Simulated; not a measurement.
**A F vacancy (surface) in a 3x3 cell of the 1x1 (100) surface of rock-salt LiF (cut with top plane F + Li)**

All values below come from HSE06, at the PBE geometry and the start's symmetry (plane waves to 420 eV, PAW).

Slab: 71 atoms, 6.1 Å thick at the start (thin: gaps and levels are the slab's own); k 2x2x1, smearing 0.01 eV, dipole-corrected; single point; on the structure that PBE left under its start's symmetry; spin-polarised from one start with parallel moments (other orders not tried), ending with about 1.0 μB a cell; orders that need a larger cell were not tried, no spin-orbit, no U. The program's check for a lower electronic state was not made.

```yaml
formation energy against ½ F2(g) at the same level: 6.82 eV
gap_of_the_slab_on_its_k_mesh: 1.53 eV
highest_filled_level_below_the_top_vacuum_level: 2.76 eV
change_of_the_step_from_the_bottom_to_the_top_vacuum_level_against_the_clean_slab: 0.53 eV
magnetic_moment_of_the_cell: 1.00 μB
```
